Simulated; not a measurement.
## H on the 1x1 (0001) surface of TiB2 (cut with top plane 2 B), one in a 2x2 cell, started at the site 'hollow B'

All values below come from r2SCAN, at the PBE geometry (plane waves to 500 eV, PAW).

Slab: 45 atoms, 9.5 Å thick at the start under the adsorbate (thin: gaps and levels are the slab's own); k 5x5x1, smearing 0.1 eV, dipole-corrected; single point; on the structure that PBE left under its start's symmetry; no spin, no spin-orbit, no U, no dispersion correction. At the end it is bonded to B. In PBE it is, or lies within 0.03 eV of, the lowest of the starts that converged; the order may differ at this level.

The adsorption energy against ½ H2(g) at the same level is -21.0 kcal/mol. The work function of the top face is 5.75 eV and the change of the work function is -0.43 eV. The change of the step from the bottom to the top vacuum level, against the clean slab is -0.43 eV. The height of the binding atom over the mean of the host atoms within 0.3 Å of the top one is 1.332 Å, the nearest host atoms of the binding atom is B at 1.22 Å, B at 2.23 Å, B at 2.23 Å and the note is the adsorbate left its starting site by 0.9 Å. The cost is about 6 core-minutes (a rough figure).

A negative adsorption energy means that the adsorbate is more stable on the surface than in its reference.
